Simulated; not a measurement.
AlN under a change: uniaxial strain ε_xx = −0.60 %

Base system: AlN in the wurtzite structure (space group P6_3mc, No. 186; a = 3.130 Å, c = 5.018 Å). Axes: x lies along a and z along c of the hexagonal cell.

Modification: the cell is compressed by 0.60 % along x with no lateral relaxation; the atoms relax in the strained cell.

Level of theory: plane-wave PAW DFT at the PBE level (unnamed code 420 eV), no spin-orbit coupling. Γ-centred 12×12×7 mesh, Fermi–Dirac width 0.05 eV.

```tsv
quantity	base	changed	shift
volume per atom	10.65 Å³	10.58 Å³	-0.064 Å³
space group	P6_3mc (No. 186)	Cmc2_1 (No. 36)	–
shortest interatomic distance	3.595 bohr	3.586 bohr	-0.009 bohr
energy relative to the base (free energy F)	0 meV/atom	+0.5 meV/atom	+0.5 meV/atom
pressure (mean of the normal stresses, compression positive)	0.00 GPa	1.21 GPa	+1.21 GPa
band gap	4.03 eV	4.10 eV	+0.07 eV
gap character	direct at Γ	direct at Γ	–
electron mass	–	0.30 mₑ along x, 0.30 mₑ along y, 0.28 mₑ along z (at Γ)	–
valence-band top at Γ (three highest levels, from the VBM)	0.00, -0.20, -0.20 eV	0.00, -0.16, -0.20 eV	–
stress (xx, yy, zz, yz, xz, xy; compression positive)	–	(2.27, 0.78, 0.59, 0.00, 0.00, 0.00) GPa	–
```

Final structure:

```yaml
crystal:
  lattice:
    - [3.11145, 0.00000, 0.00000]
    - [-1.55572, 2.71086, 0.00000]
    - [0.00000, 0.00000, 5.01801]
  atoms:
    - { symbol: Al, position: [0.33354, 0.66708, 0.00048] }
    - { symbol: Al, position: [0.66646, 0.33292, 0.50048] }
    - { symbol: N, position: [0.33388, 0.66777, 0.38152] }
    - { symbol: N, position: [0.66612, 0.33223, 0.88152] }
```

Masses are band curvatures over ±0.01 Å⁻¹ around the edge. Stability against distortions was not tested. Labels are those of the standard path for the cell's own space group.
